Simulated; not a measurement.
Start from TiS2 in the CdI2 type structure (space group P-3m1, No. 164; layered, stacked along the Cartesian z axis).

```
CELL_PARAMETERS angstrom
      3.36059     0.00000     0.00000
     -1.68029     2.91036     0.00000
      0.00000     0.00000     5.52244
ATOMIC_POSITIONS crystal
  Ti 0.00000 0.00000 0.00000
  S  0.33333 0.66667 0.25857
  S  0.66667 0.33333 0.74143
```

The other end (x = 1) is TiSe$_{2}$ in the CdI2 type structure (space group P-3m1, No. 164; layered, stacked along the Cartesian z axis): 20.54 Å³/atom, gap zero.

The values are results of PBE-D3(BJ) (plane waves to 420 eV, PAW, spin-orbit coupling left out), not measurements.

Se replaces a fraction x of S; each row is one arrangement (x, atoms in the cell, starting space group or random), fully relaxed.

One change was made to it. Results:

The band gap stays zero; the deviation of the volume from the linear (Vegard-type) interpolation amounts to -0.1 %.

Q: Name the change that was made.
A) x(Se) = 0.5, 12 atoms, P1
B) x(Se) = 0.5, 12 atoms, Pm (arrangement A)
C) x(Se) = 0.625, 12 atoms, P3m1
D) x(Se) = 0.5, 12 atoms, Pm (arrangement B)

A: C, x(Se) = 0.625, 12 atoms, P3m1. For comparison, the deviation of the volume from the linear in the other runs: x(Se) = 0.5, 12 atoms, Pm (arrangement A) gives +0.5 %; x(Se) = 0.5, 12 atoms, P1 gives +0.4 %; x(Se) = 0.5, 12 atoms, Pm (arrangement B) gives +0.5 %.

These are small ordered cells, not random alloys; other orderings at the same x differ. No phonon test of stability was made. All final runs are without spin polarisation. A zero or small gap of TiS2 and TiSeS can be the functional's error rather than a property of the material.

The program is a quantum-chemistry and plane-wave code.
